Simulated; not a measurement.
Consider this model of amorphous Si$_{45}$N$_{60}$. The frame is taken from the quench, at a set temperature of 300 K (mean kinetic temperature of the stretch 328 K), run with the CHGNet potential and a short-range wall. N atoms were pushed apart under 1.9 Å during the dynamics, to hinder bonds among them. The volume is set by the preparation, not predicted. It is a model cell: composition and starting density were chosen by hand, and all elements were melted together. The stretch lasted under a few ps.

```yaml
crystal:
  lattice:
    - [10.65080, 0.00000, 0.00000]
    - [0.00000, 10.65080, 0.00000]
    - [0.00000, 0.00000, 10.65080]
  atoms:
    - { symbol: Si, position: [0.40809, 0.82394, 0.77378] }
    - { symbol: Si, position: [0.78223, 0.20915, 0.74018] }
    - { symbol: Si, position: [0.12617, 0.40233, 0.22137] }
    - { symbol: Si, position: [0.36838, 0.61762, 0.60133] }
    - { symbol: Si, position: [0.93743, 0.13906, 0.49107] }
    - { symbol: Si, position: [0.46887, 0.74951, 0.03966] }
    - { symbol: Si, position: [0.86287, 0.85700, 0.52521] }
    - { symbol: Si, position: [0.61592, 0.89171, 0.38069] }
    - { symbol: Si, position: [0.89123, 0.96715, 0.17188] }
    - { symbol: Si, position: [0.16995, 0.95615, 0.85284] }
    - { symbol: Si, position: [0.73593, 0.16051, 0.28762] }
    - { symbol: Si, position: [0.16477, 0.59484, 0.39069] }
    - { symbol: Si, position: [0.98221, 0.34432, 0.87639] }
    - { symbol: Si, position: [0.19868, 0.66582, 0.11706] }
    - { symbol: Si, position: [0.11446, 0.00430, 0.57525] }
    - { symbol: Si, position: [0.79432, 0.70976, 0.76009] }
    - { symbol: Si, position: [0.82505, 0.40563, 0.13125] }
    - { symbol: Si, position: [0.51728, 0.32514, 0.36688] }
    - { symbol: Si, position: [0.11016, 0.47066, 0.62816] }
    - { symbol: Si, position: [0.72132, 0.85198, 0.92926] }
    - { symbol: Si, position: [0.57258, 0.48485, 0.11713] }
    - { symbol: Si, position: [0.89467, 0.62562, 0.50693] }
    - { symbol: Si, position: [0.47137, 0.55849, 0.84545] }
    - { symbol: Si, position: [0.65694, 0.20913, 0.53524] }
    - { symbol: Si, position: [0.14880, 0.00795, 0.35620] }
    - { symbol: Si, position: [0.21342, 0.65365, 0.83376] }
    - { symbol: Si, position: [0.30749, 0.97417, 0.10364] }
    - { symbol: Si, position: [0.46894, 0.63150, 0.31146] }
    - { symbol: Si, position: [0.26019, 0.20162, 0.92504] }
    - { symbol: Si, position: [0.46989, 0.22390, 0.08173] }
    - { symbol: Si, position: [0.68358, 0.57366, 0.35026] }
    - { symbol: Si, position: [0.35476, 0.83421, 0.48442] }
    - { symbol: Si, position: [0.23366, 0.29659, 0.39995] }
    - { symbol: Si, position: [0.64898, 0.46404, 0.64071] }
    - { symbol: Si, position: [0.24439, 0.41383, 0.99128] }
    - { symbol: Si, position: [0.96315, 0.23350, 0.21691] }
    - { symbol: Si, position: [0.23649, 0.21240, 0.67544] }
    - { symbol: Si, position: [0.40730, 0.07471, 0.31296] }
    - { symbol: Si, position: [0.62823, 0.01750, 0.07151] }
    - { symbol: Si, position: [0.99343, 0.78460, 0.27975] }
    - { symbol: Si, position: [0.98709, 0.78899, 0.97056] }
    - { symbol: Si, position: [0.73360, 0.45936, 0.87158] }
    - { symbol: Si, position: [0.91724, 0.07198, 0.95156] }
    - { symbol: Si, position: [0.49600, 0.12035, 0.81189] }
    - { symbol: Si, position: [0.63079, 0.94769, 0.67279] }
    - { symbol: N, position: [0.04804, 0.55547, 0.49747] }
    - { symbol: N, position: [0.52720, 0.49665, 0.36521] }
    - { symbol: N, position: [0.96927, 0.39952, 0.20261] }
    - { symbol: N, position: [0.35198, 0.20868, 0.79249] }
    - { symbol: N, position: [0.72828, 0.99871, 0.23484] }
    - { symbol: N, position: [0.02562, 0.42255, 0.74877] }
    - { symbol: N, position: [0.72167, 0.57240, 0.75011] }
    - { symbol: N, position: [0.90516, 0.19231, 0.84477] }
    - { symbol: N, position: [0.71558, 0.35164, 0.75615] }
    - { symbol: N, position: [0.58716, 0.49131, 0.95487] }
    - { symbol: N, position: [0.47434, 0.72134, 0.87924] }
    - { symbol: N, position: [0.31703, 0.80210, 0.09910] }
    - { symbol: N, position: [0.47703, 0.62676, 0.15190] }
    - { symbol: N, position: [0.72185, 0.51486, 0.19244] }
    - { symbol: N, position: [0.11186, 0.68397, 0.97082] }
    - { symbol: N, position: [0.63583, 0.12154, 0.69925] }
    - { symbol: N, position: [0.11353, 0.13295, 0.47615] }
    - { symbol: N, position: [0.31550, 0.52770, 0.89269] }
    - { symbol: N, position: [0.52441, 0.34481, 0.18268] }
    - { symbol: N, position: [0.20972, 0.34008, 0.56789] }
    - { symbol: N, position: [0.88024, 0.73487, 0.62695] }
    - { symbol: N, position: [0.76073, 0.52891, 0.48888] }
    - { symbol: N, position: [0.86301, 0.42751, 0.96854] }
    - { symbol: N, position: [0.13737, 0.24701, 0.25392] }
    - { symbol: N, position: [0.55530, 0.14264, 0.96765] }
    - { symbol: N, position: [0.95257, 0.11001, 0.10585] }
    - { symbol: N, position: [0.61153, 0.16854, 0.38875] }
    - { symbol: N, position: [0.60331, 0.72570, 0.34795] }
    - { symbol: N, position: [0.70529, 0.84509, 0.76592] }
    - { symbol: N, position: [0.38152, 0.23144, 0.36786] }
    - { symbol: N, position: [0.47961, 0.96878, 0.74668] }
    - { symbol: N, position: [0.82286, 0.19810, 0.58386] }
    - { symbol: N, position: [0.77718, 0.99179, 0.98488] }
    - { symbol: N, position: [0.25109, 0.81606, 0.82383] }
    - { symbol: N, position: [0.46695, 0.07312, 0.15479] }
    - { symbol: N, position: [0.25570, 0.04294, 0.96774] }
    - { symbol: N, position: [0.21428, 0.45182, 0.34671] }
    - { symbol: N, position: [0.13066, 0.69243, 0.26488] }
    - { symbol: N, position: [0.57901, 0.34624, 0.54523] }
    - { symbol: N, position: [0.33498, 0.28793, 0.03510] }
    - { symbol: N, position: [0.45972, 0.94502, 0.41392] }
    - { symbol: N, position: [0.21150, 0.91081, 0.48200] }
    - { symbol: N, position: [0.70217, 0.91158, 0.51772] }
    - { symbol: N, position: [0.15715, 0.06068, 0.72012] }
    - { symbol: N, position: [0.95946, 0.98443, 0.55230] }
    - { symbol: N, position: [0.41501, 0.77118, 0.61733] }
    - { symbol: N, position: [0.93455, 0.81673, 0.12621] }
    - { symbol: N, position: [0.77273, 0.25610, 0.16389] }
    - { symbol: N, position: [0.20276, 0.50251, 0.11445] }
    - { symbol: N, position: [0.21920, 0.59963, 0.67257] }
    - { symbol: N, position: [0.84540, 0.73706, 0.90866] }
    - { symbol: N, position: [0.26212, 0.02581, 0.25170] }
    - { symbol: N, position: [0.13570, 0.30413, 0.92928] }
    - { symbol: N, position: [0.58478, 0.86285, 0.02514] }
    - { symbol: N, position: [0.48216, 0.52209, 0.68327] }
    - { symbol: N, position: [0.01068, 0.94568, 0.29655] }
    - { symbol: N, position: [0.33393, 0.66525, 0.42478] }
    - { symbol: N, position: [0.90158, 0.75642, 0.40567] }
    - { symbol: N, position: [0.02004, 0.94795, 0.91009] }
    - { symbol: N, position: [0.88563, 0.17534, 0.34600] }
```

All values below come from PBE, scalar-relativistic without spin-orbit coupling (plane waves to 420 eV, PAW). Sampling: the zone centre alone; Fermi-Dirac width 0.02 eV; no spin polarisation.

Question: What static pressure (without the ions' kinetic part) does the frame have on this sampling and cutoff?

Answer: -3.44 GPa

Question: List the forces that the calculation returns.

Answer: 
```json
[
 {"atom": "Si1", "Fx": "0.02", "Fy": "1.01", "Fz": "-0.73"},
 {"atom": "Si2", "Fx": "-0.02", "Fy": "0.59", "Fz": "-0.49"},
 {"atom": "Si3", "Fx": "0.30", "Fy": "0.95", "Fz": "-0.57"},
 {"atom": "Si4", "Fx": "0.54", "Fy": "-1.45", "Fz": "0.58"},
 {"atom": "Si5", "Fx": "0.23", "Fy": "-0.86", "Fz": "-0.46"},
 {"atom": "Si6", "Fx": "-1.16", "Fy": "0.27", "Fz": "1.16"},
 {"atom": "Si7", "Fx": "-0.38", "Fy": "1.52", "Fz": "0.97"},
 {"atom": "Si8", "Fx": "0.45", "Fy": "-1.67", "Fz": "0.08"},
 {"atom": "Si9", "Fx": "1.48", "Fy": "1.73", "Fz": "0.68"},
 {"atom": "Si10", "Fx": "0.18", "Fy": "0.20", "Fz": "0.28"},
 {"atom": "Si11", "Fx": "1.32", "Fy": "0.70", "Fz": "-1.79"},
 {"atom": "Si12", "Fx": "1.55", "Fy": "0.04", "Fz": "0.15"},
 {"atom": "Si13", "Fx": "-0.33", "Fy": "0.04", "Fz": "-0.85"},
 {"atom": "Si14", "Fx": "-0.11", "Fy": "0.61", "Fz": "-1.37"},
 {"atom": "Si15", "Fx": "0.59", "Fy": "-0.96", "Fz": "1.32"},
 {"atom": "Si16", "Fx": "0.31", "Fy": "0.16", "Fz": "-1.70"},
 {"atom": "Si17", "Fx": "0.12", "Fy": "0.07", "Fz": "0.10"},
 {"atom": "Si18", "Fx": "1.05", "Fy": "1.87", "Fz": "-0.02"},
 {"atom": "Si19", "Fx": "1.07", "Fy": "0.31", "Fz": "0.92"},
 {"atom": "Si20", "Fx": "0.47", "Fy": "-0.72", "Fz": "-0.64"},
 {"atom": "Si21", "Fx": "0.06", "Fy": "0.96", "Fz": "1.07"},
 {"atom": "Si22", "Fx": "0.22", "Fy": "-1.21", "Fz": "0.29"},
 {"atom": "Si23", "Fx": "0.27", "Fy": "-0.73", "Fz": "0.29"},
 {"atom": "Si24", "Fx": "1.27", "Fy": "0.79", "Fz": "2.49"},
 {"atom": "Si25", "Fx": "-2.40", "Fy": "-0.48", "Fz": "-0.79"},
 {"atom": "Si26", "Fx": "0.08", "Fy": "-0.79", "Fz": "0.67"},
 {"atom": "Si27", "Fx": "0.39", "Fy": "-0.83", "Fz": "1.35"},
 {"atom": "Si28", "Fx": "-1.04", "Fy": "0.73", "Fz": "1.12"},
 {"atom": "Si29", "Fx": "-0.69", "Fy": "-1.34", "Fz": "1.65"},
 {"atom": "Si30", "Fx": "1.63", "Fy": "1.79", "Fz": "1.12"},
 {"atom": "Si31", "Fx": "-0.38", "Fy": "-1.75", "Fz": "0.32"},
 {"atom": "Si32", "Fx": "-0.63", "Fy": "0.48", "Fz": "-0.89"},
 {"atom": "Si33", "Fx": "-2.05", "Fy": "-0.53", "Fz": "-0.53"},
 {"atom": "Si34", "Fx": "-0.55", "Fy": "0.07", "Fz": "-0.83"},
 {"atom": "Si35", "Fx": "1.22", "Fy": "1.99", "Fz": "-0.59"},
 {"atom": "Si36", "Fx": "0.75", "Fy": "-0.72", "Fz": "-0.05"},
 {"atom": "Si37", "Fx": "-0.40", "Fy": "0.01", "Fz": "0.02"},
 {"atom": "Si38", "Fx": "0.10", "Fy": "0.37", "Fz": "0.60"},
 {"atom": "Si39", "Fx": "-0.39", "Fy": "0.40", "Fz": "0.16"},
 {"atom": "Si40", "Fx": "1.08", "Fy": "1.29", "Fz": "-1.70"},
 {"atom": "Si41", "Fx": "-1.56", "Fy": "0.34", "Fz": "1.22"},
 {"atom": "Si42", "Fx": "-0.37", "Fy": "0.85", "Fz": "0.22"},
 {"atom": "Si43", "Fx": "0.02", "Fy": "0.11", "Fz": "0.92"},
 {"atom": "Si44", "Fx": "1.16", "Fy": "-0.31", "Fz": "-0.13"},
 {"atom": "Si45", "Fx": "-0.15", "Fy": "0.81", "Fz": "-0.53"},
 {"atom": "N46", "Fx": "-0.99", "Fy": "0.47", "Fz": "0.16"},
 {"atom": "N47", "Fx": "0.99", "Fy": "-0.08", "Fz": "0.33"},
 {"atom": "N48", "Fx": "-1.00", "Fy": "-0.10", "Fz": "-0.38"},
 {"atom": "N49", "Fx": "0.88", "Fy": "-0.03", "Fz": "-1.96"},
 {"atom": "N50", "Fx": "-1.45", "Fy": "-0.59", "Fz": "-0.38"},
 {"atom": "N51", "Fx": "-0.36", "Fy": "0.81", "Fz": "-1.18"},
 {"atom": "N52", "Fx": "0.01", "Fy": "-0.25", "Fz": "0.67"},
 {"atom": "N53", "Fx": "-0.09", "Fy": "0.00", "Fz": "0.18"},
 {"atom": "N54", "Fx": "-0.52", "Fy": "-0.23", "Fz": "-0.07"},
 {"atom": "N55", "Fx": "0.04", "Fy": "-0.26", "Fz": "-1.02"},
 {"atom": "N56", "Fx": "0.00", "Fy": "-1.61", "Fz": "-0.75"},
 {"atom": "N57", "Fx": "0.75", "Fy": "1.09", "Fz": "-0.28"},
 {"atom": "N58", "Fx": "0.13", "Fy": "-0.95", "Fz": "-2.24"},
 {"atom": "N59", "Fx": "-0.49", "Fy": "1.18", "Fz": "0.53"},
 {"atom": "N60", "Fx": "-0.45", "Fy": "0.21", "Fz": "-0.44"},
 {"atom": "N61", "Fx": "0.21", "Fy": "-0.36", "Fz": "-0.17"},
 {"atom": "N62", "Fx": "0.30", "Fy": "0.27", "Fz": "-1.10"},
 {"atom": "N63", "Fx": "-0.76", "Fy": "0.29", "Fz": "0.69"},
 {"atom": "N64", "Fx": "-0.45", "Fy": "-1.93", "Fz": "0.23"},
 {"atom": "N65", "Fx": "0.32", "Fy": "-1.36", "Fz": "1.02"},
 {"atom": "N66", "Fx": "0.40", "Fy": "-0.75", "Fz": "1.11"},
 {"atom": "N67", "Fx": "0.49", "Fy": "1.07", "Fz": "-0.30"},
 {"atom": "N68", "Fx": "-0.32", "Fy": "-0.25", "Fz": "-0.32"},
 {"atom": "N69", "Fx": "-0.13", "Fy": "0.03", "Fz": "1.22"},
 {"atom": "N70", "Fx": "-0.10", "Fy": "-0.22", "Fz": "-2.34"},
 {"atom": "N71", "Fx": "0.57", "Fy": "-1.48", "Fz": "-0.80"},
 {"atom": "N72", "Fx": "-0.10", "Fy": "0.20", "Fz": "-1.32"},
 {"atom": "N73", "Fx": "-0.13", "Fy": "1.02", "Fz": "0.30"},
 {"atom": "N74", "Fx": "-1.04", "Fy": "1.03", "Fz": "0.48"},
 {"atom": "N75", "Fx": "-1.00", "Fy": "-0.52", "Fz": "1.01"},
 {"atom": "N76", "Fx": "-0.53", "Fy": "-0.47", "Fz": "0.53"},
 {"atom": "N77", "Fx": "-0.76", "Fy": "0.34", "Fz": "-0.40"},
 {"atom": "N78", "Fx": "-0.35", "Fy": "0.27", "Fz": "0.26"},
 {"atom": "N79", "Fx": "0.08", "Fy": "1.29", "Fz": "-1.09"},
 {"atom": "N80", "Fx": "-0.20", "Fy": "-1.62", "Fz": "1.41"},
 {"atom": "N81", "Fx": "-0.12", "Fy": "-0.26", "Fz": "-0.50"},
 {"atom": "N82", "Fx": "0.66", "Fy": "-0.29", "Fz": "0.76"},
 {"atom": "N83", "Fx": "-1.70", "Fy": "0.09", "Fz": "0.21"},
 {"atom": "N84", "Fx": "0.24", "Fy": "-1.30", "Fz": "-1.72"},
 {"atom": "N85", "Fx": "0.44", "Fy": "-0.38", "Fz": "-0.63"},
 {"atom": "N86", "Fx": "0.51", "Fy": "-0.10", "Fz": "-1.46"},
 {"atom": "N87", "Fx": "-0.29", "Fy": "0.25", "Fz": "0.24"},
 {"atom": "N88", "Fx": "-0.15", "Fy": "0.54", "Fz": "0.72"},
 {"atom": "N89", "Fx": "1.41", "Fy": "1.21", "Fz": "-0.61"},
 {"atom": "N90", "Fx": "-1.84", "Fy": "-1.00", "Fz": "0.45"},
 {"atom": "N91", "Fx": "0.28", "Fy": "0.45", "Fz": "1.44"},
 {"atom": "N92", "Fx": "-0.02", "Fy": "-0.90", "Fz": "0.15"},
 {"atom": "N93", "Fx": "-0.47", "Fy": "0.34", "Fz": "0.18"},
 {"atom": "N94", "Fx": "-0.39", "Fy": "-0.13", "Fz": "-0.18"},
 {"atom": "N95", "Fx": "-0.32", "Fy": "-0.16", "Fz": "0.25"},
 {"atom": "N96", "Fx": "0.04", "Fy": "0.40", "Fz": "0.95"},
 {"atom": "N97", "Fx": "1.08", "Fy": "-0.52", "Fz": "-0.46"},
 {"atom": "N98", "Fx": "-0.94", "Fy": "0.02", "Fz": "0.35"},
 {"atom": "N99", "Fx": "1.20", "Fy": "0.84", "Fz": "0.85"},
 {"atom": "N100", "Fx": "0.18", "Fy": "1.11", "Fz": "-0.22"},
 {"atom": "N101", "Fx": "0.76", "Fy": "0.37", "Fz": "0.15"},
 {"atom": "N102", "Fx": "-0.16", "Fy": "0.47", "Fz": "0.49"},
 {"atom": "N103", "Fx": "-0.29", "Fy": "-1.62", "Fz": "-1.48"},
 {"atom": "N104", "Fx": "0.10", "Fy": "-2.07", "Fz": "-0.40"},
 {"atom": "N105", "Fx": "0.52", "Fy": "-0.57", "Fz": "1.79"}
]
```
(forces in eV/Å)
